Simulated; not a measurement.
## A computed series for AlSb: response to strain

Consider AlSb in the zinc blende structure (space group F-43m, No. 216; a = 6.177 Å). Axes: x, y, z lie along the cube axes.

Strains are applied to the cell and any free atomic positions relax; under biaxial strain the out-of-plane vector relaxes too.

The values are results of r2SCAN (PAW, no SOC), not measurements.

Candidates:
(a) uniaxial strain ε_xx = −2.93 %
(b) uniaxial strain ε_yy = +1.82 %
(c) isotropic strain −1.22 %
(d) isotropic strain −1.67 %
(e) biaxial strain −2.92 %, plane normal [110], relaxed out of plane

For the base:

- Smallest direct gap: 2.03 eV

### Question
Order them by smallest direct gap, highest first.

### Answer
(d) isotropic strain −1.67 % (2.47 eV), (c) isotropic strain −1.22 % (2.35 eV), (a) uniaxial strain ε_xx = −2.93 % (2.18 eV), (e) biaxial strain −2.92 %, plane normal [110], relaxed out of plane (2.04 eV), (b) uniaxial strain ε_yy = +1.82 % (1.85 eV)

With Sb present, leaving out spin-orbit coupling can change the band edges. Whether these cells are dynamically stable was not tested.
